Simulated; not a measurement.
Input and output of a self-consistent single point for ZnSb₂ (P-4n2, 6 atoms in the cell) (unnamed code).

Method of the run: PBEsol, default PAW files made with PBE (plane waves; the unnamed code).

The change in words: the bulk crystal; kpoints.mp_grid.grid: 3 6 1 → 10 10 20. Reference geometry, a thin (100) slab of ZnSb₂ with vacuum along the third axis:
```yaml
crystal:
  lattice:
    - [6.79981, 0.00000, 0.00000]
    - [0.00000, 3.21039, 0.00000]
    - [0.00000, 0.00000, 19.40059]
  atoms:
    - { symbol: Zn, position: [0.50000, 0.50000, 0.41238] }
    - { symbol: Zn, position: [0.00000, 0.00000, 0.58763] }
    - { symbol: Sb, position: [0.35289, 0.25000, 0.53607] }
    - { symbol: Sb, position: [0.14711, 0.75000, 0.36081] }
    - { symbol: Sb, position: [0.64711, 0.25000, 0.63919] }
    - { symbol: Sb, position: [0.85289, 0.75000, 0.46394] }
```

Reference input (self-consistent single point, DFT, PBEsol, plane waves, default PAW files made with PBE): basis.ecutwfc = 30.9 Ry; kpoints.mp_grid.grid = 3 6 1; hamiltonian.xc = pbesol; hamiltonian.pseudopotentials = {kind: paw} (the program's default PAW files); scf.occupations.method = gaussian; scf.occupations.width = 0.0073 Ry. This run's input differs from it in these lines:

Unnamed-code input:
```diff
@@ -3,11 +3,11 @@
     - [6.79981000, 0.00000000, 0.00000000]
-    - [0.00000000, 3.21038700, 0.00000000]
-    - [0.00000000, 0.00000000, 19.40059000]
+    - [0.00000000, 6.79981000, 0.00000000]
+    - [0.00000000, 0.00000000, 3.21038700]
   atoms:
-    - { symbol: Zn, position: [0.50000000, 0.50000000, 0.41237900] }
-    - { symbol: Zn, position: [0.00000000, 0.00000000, 0.58762600] }
-    - { symbol: Sb, position: [0.35289000, 0.25000000, 0.53606600] }
-    - { symbol: Sb, position: [0.14711000, 0.75000000, 0.36081400] }
-    - { symbol: Sb, position: [0.64711000, 0.25000000, 0.63918600] }
-    - { symbol: Sb, position: [0.85289000, 0.75000000, 0.46393900] }
+    - { symbol: Zn, position: [0.50000000, 0.50000000, 0.50000000] }
+    - { symbol: Zn, position: [0.00000000, 0.00000000, 0.00000000] }
+    - { symbol: Sb, position: [0.85289000, 0.35289000, 0.25000000] }
+    - { symbol: Sb, position: [0.35289000, 0.14711000, 0.75000000] }
+    - { symbol: Sb, position: [0.14711000, 0.64711000, 0.25000000] }
+    - { symbol: Sb, position: [0.64711000, 0.85289000, 0.75000000] }
 basis:
@@ -15,3 +15,3 @@
 kpoints:
-  mp_grid: { grid: [3, 6, 1] }
+  mp_grid: { grid: [10, 10, 20] }
 hamiltonian:
```

Log, with long lists cut:

```
SCF iter   1: F=—  HF=-32193.611627 eV  |F-HF|=—  |Δ(HF+E_count)|=         —  Δρ=2.69e-3  dr2=8.13e-3  ethr=1.77e-3  ⟨swp⟩=8.7  Hψ=51696  notcnv=0  defer=71
all-band conjugate gradients solve this SCF's bands
preconditioner: auto → Kerker (q_TF=auto, 2.481 Å⁻¹)
SCF iter   2: F=—  HF=-32193.605777 eV  |F-HF|=—  |Δ(HF+E_count)|=   5.85e-3  Δρ=1.56e-3  dr2=3.19e-3  ethr=9.68e-6  ⟨swp⟩=2.7  Hψ=25794  notcnv=0  defer=90
   [... lines left out ...]
SCF iter   4: F=—  HF=-32193.604504 eV  |F-HF|=—  |Δ(HF+E_count)|=   2.20e-4  Δρ=2.42e-4  dr2=6.76e-5  ethr=1.09e-6  ⟨swp⟩=2.0  Hψ=20791  notcnv=0  defer=90
SCF iter   5: F=—  HF=-32193.604471 eV  |F-HF|=—  |Δ(HF+E_count)|=   3.32e-5  Δρ=1.83e-4  dr2=4.10e-5  ethr=8.05e-8  ⟨swp⟩=2.0  Hψ=20800  notcnv=0  defer=90
SCF iter   6: F=—  HF=-32193.604449 eV  |F-HF|=—  |Δ(HF+E_count)|=   2.16e-5  Δρ=4.40e-5  dr2=3.41e-6  ethr=4.88e-8  ⟨swp⟩=2.0  Hψ=20763  notcnv=0  defer=90
SCF iter   7: F=-32193.604448 eV  HF=-32193.604448 eV  |F-HF|=2.97e-8  |Δ(HF+E_count)|=   1.32e-6  Δρ=7.75e-6  dr2=8.64e-8  ethr=1.19e-10  ⟨swp⟩=9.6  Hψ=64628  notcnv=0
SCF 1 converged in 7 iterations: F = -32193.604448 eV  dr2 = 8.64e-8
Free energy (F): -32193.604448 eV
Internal energy: -32193.593948 eV  (E = F + TS)
E sigma→0 (E₀):  -32193.599198 eV
Entropy (-TS):   -0.010500 eV (-1.750 meV/atom)
Fermi energy:    10.041114 eV
--- Forces (eV/Å), atoms counted from 1 ---
  atom   1  Zn     0.00000000     0.00000000     0.00000000
  atom   2  Zn     0.00000000    -0.00000000     0.00000000
  atom   3  Sb    -0.07000507    -0.07000507    -0.00000000
  atom   4  Sb    -0.07000507     0.07000507     0.00000000
  atom   5  Sb     0.07000507     0.07000507    -0.00000000
  atom   6  Sb     0.07000507    -0.07000507    -0.00000000
--- Stress (GPa, compression-positive) ---
       -0.257007       0.000000       0.000000
        0.000000      -0.257007       0.000000
        0.000000       0.000000      -2.002321
  P = ⅓ Tr σ = -0.8388 GPa (-8.388 kbar)
  The stress holds the Pulay correction. Without it, at fixed plane waves, as pw.x and ABINIT print it: P = -0.8887 GPa
```

The run converged in 7 iterations. Against the reference run, the slab with its two surfaces, the free energy falls by 245 meV/atom and the largest force goes from 0.766 to 0.099 eV/Å.

The starting cell comes from a database of computed structures (which also holds hypothetical and non-ambient phases and stackings), without a prior relaxation at this level. Its lattice was rescaled by up to half a per cent. The unnamed code's pressure includes its estimate of the finite-basis (Pulay) stress. The run gives no gap: on this mesh the nominally filled and empty bands overlap by 4.1 eV, so this crystal is a metal at this level.

Cost on one core of a shared machine: roughly 3 min.
